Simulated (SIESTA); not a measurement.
SIESTA run on GaP (R3m, 2 atoms in the cell): self-consistent single point.

Level of theory: GGA PBE, numerical atomic orbitals TZP, PseudoDojo PBE standard norm-conserving potentials (rewritten from UPF to PSML) (SIESTA).

```xyz
2
Lattice="0.0000 2.7332 2.7332 2.7332 0.0000 2.7332 2.7332 2.7332 0.0000" Properties=species:S:1:pos:R:3 pbc="T T T"
Ga     0.0289     0.0289     0.0289
P      1.3666     1.3666     1.3666
```

Reference input (self-consistent single point, DFT, GGA PBE, numerical atomic orbitals TZP, PseudoDojo PBE standard norm-conserving potentials (rewritten from UPF to PSML)): XC.functional = GGA; XC.authors = PBE; potentials = PseudoDojo PBE standard; PAO.BasisSize = TZP; PAO.EnergyShift = 0.01 Ry; MeshCutoff = 400 Ry; kgrid.MonkhorstPack = 4 4 4; OccupationFunction = FD; ElectronicTemperature = 0.02 eV; MaxSCFIterations = 150; SCF.Mixer.Method = Pulay; SCF.Mixer.Weight = 0.1. This run's input differs from it in these lines:

```diff
@@ -28,5 +28,5 @@
 %block kgrid.MonkhorstPack
-    4   0   0  0.0
-    0   4   0  0.0
-    0   0   4  0.0
+   18   0   0  0.0
+    0  18   0  0.0
+    0   0  18  0.0
 %endblock kgrid.MonkhorstPack
```

Output, abridged:

```
        iscf     Eharris(eV)        E_KS(eV)     FreeEng(eV)     dDmax    Ef(eV) dHmax(eV)
   scf:    1    -2268.163758    -2268.863092    -2268.863092  1.732896 -4.029612  4.313971
   scf:    2    -2269.117542    -2268.994094    -2268.994094  0.028582 -4.194043  3.558585
   scf:    3    -2269.328881    -2269.219162    -2269.219162  0.099937 -3.230891  0.521005
   scf:    4    -2269.228001    -2269.224379    -2269.224379  0.035280 -3.730991  0.184512
   scf:    5    -2269.223532    -2269.224189    -2269.224189  0.013097 -3.476268  0.221651
   [... 2 lines left out ...]
   scf:    8    -2269.224763    -2269.224755    -2269.224755  0.001095 -3.620448  0.000755
   scf:    9    -2269.224755    -2269.224755    -2269.224755  0.000105 -3.619605  0.000432
   scf:   10    -2269.224755    -2269.224755    -2269.224755  0.000012 -3.619872  0.000009
   scf:   11    -2269.224755    -2269.224755    -2269.224755  0.000002 -3.619863  0.000004
SCF Convergence by DM+H criterion
max |DM_out - DM_in|         :     0.0000022098
max |H_out - H_in|      (eV) :     0.0000037313
SCF cycle converged after 11 iterations

Using DM_out to compute the final energy and forces

siesta: E_KS(eV) =            -2269.2248

siesta: E_KS - E_eggbox =     -2269.2248

siesta: Atomic forces (eV/Ang):
     1   -0.319059   -0.319059   -0.319058
     2    0.320035    0.320035    0.320035
   Tot    0.000976    0.000976    0.000977
   Max    0.320035
   Res    0.319547    sqrt( Sum f_i^2 / 3N )
   Max    0.320035    constrained

Stress tensor Voigt[x,y,z,yz,xz,xy] (kbar):       -9.21       -9.21       -9.21       -9.77       -9.77       -9.77
(Free)E + p*V (eV/cell)    -2268.9901
Target enthalpy (eV/cell)    -2269.2248

siesta: Program's energy decomposition (eV):
siesta: FreeEng =     -2269.224755

   [... lines left out ...]
siesta:    -0.005747   -0.006096   -0.006096
siesta:    -0.006096   -0.005747   -0.006096
siesta:    -0.006096   -0.006096   -0.005747

siesta: Cell volume =         40.834977 Ang**3

siesta: Pressure (static):
siesta:                Solid            Molecule  Units
siesta:           0.00006259         -0.00005142  Ry/Bohr**3
siesta:           0.00574708         -0.00472101  eV/Ang**3
siesta:           9.20784501         -7.56388921  kBar
```

The run converged in 11 iterations. Against the reference run the free energy drops by 73.9 meV/atom, the pressure goes from 1.36 to 0.92 GPa, the largest force hardly changes (0.561 to 0.554 eV/Å) and the gap on the mesh hardly changes (1.492 to 1.484 eV).

The starting cell has typed, rounded lattice constants, without a prior relaxation at this level. Its lattice was rescaled by up to half a per cent. One atom was moved a little off its site on purpose. Values carry the incompleteness of an atom-centred basis.

Cost on one core of a shared machine: roughly 3 min.
